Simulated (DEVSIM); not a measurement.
Device: W/Ta2O5/p-Si capacitor, at 300 K.

Layer 1 from the left is Ta2O5, thickness (nm) 8.20. Layer 2 from the left is Si, thickness (nm) 12000, Na (cm⁻³) 2.2e15.

Metal gate on the left, work function 4.6 eV. Fixed charge at the semiconductor interface 1.7e11 cm⁻² (in units of +e); no interface traps.

This is a model device: material constants are rounded textbook-type values typed into the input, and sizes, dopings and lifetimes were drawn at random. Values at 300 K.

Ta2O5: gap (eV) 4.4, affinity (eV) 3.3, permittivity 24. Si: gap (eV) 1.124, affinity (eV) 4.05, permittivity 11.7, Nc (cm⁻³) 2.86e19, Nv (cm⁻³) 3.1e19.

DEVSIM, 1D Poisson equation in equilibrium, Boltzmann statistics, complete ionisation; no quantum confinement or tunnelling. Metal contacts follow the ideal Schottky-Mott rule: no Fermi-level pinning, no interface dipoles.

Q: What does the simulation give for the minimum of the low-frequency capacitance?

A: minimum of the low-frequency capacitance 0.0192 μF/cm².
